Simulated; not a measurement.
Defect: Ir vacancy in NbIr3 (Pm-3m), neutral cell. The step: one Nb neighbour of the other sublattice jumps into the vacancy and becomes an antisite; the atom moves 2.32 Å along (0.42, 0.42, 0.00) of the unit cell; from a vacant Ir site with 12 nearest neighbours to a vacant Nb site with 12 nearest neighbours, Nb on the Ir site 2.77 Å away; the moving atom starts with neighbours 4 Ir at 2.74, 2 Ir at 2.77, 4 Ir at 2.80, Ir at 2.84 Å and ends with 4 Ir at 2.64, 4 Ir at 2.96; 2 Nb at 2.90, Nb at 3.19 Å. DFT values are from the program (plane-wave PAW, 420 eV unless said) in a cell of 32 host sites, spin-restricted, static, with no finite-size correction. Forms of the defect that were not tried may lie lower. For the PBE band: the saddle point's order was not checked, and it lies on a symmetry element of the cell, where a band can be held.

```csv
Level,Forward barrier (eV),Cost of the band or of the saddle's single point
"CHGNet universal potential (has no charge state), its own band",1.30,-
"PBE, a 2×2×2 k-point mesh shifted by half a step, band relaxed",2.24,very roughly 40 core-minutes
"PBE, a 4×4×4 k-point mesh shifted by half a step, same geometries",2.15,very roughly 9 core-minutes
"r2SCAN at 500 eV, a 2×2×2 k-point mesh shifted by half a step, same geometries",?,very roughly 3 core-minutes
```

**Question.** Some entries are withheld; supply them.

**Answer.** 
- r2SCAN at 500 eV, a 2×2×2 k-point mesh shifted by half a step, same geometries, Forward barrier (eV): 2.21

The program is a code for electronic structure.
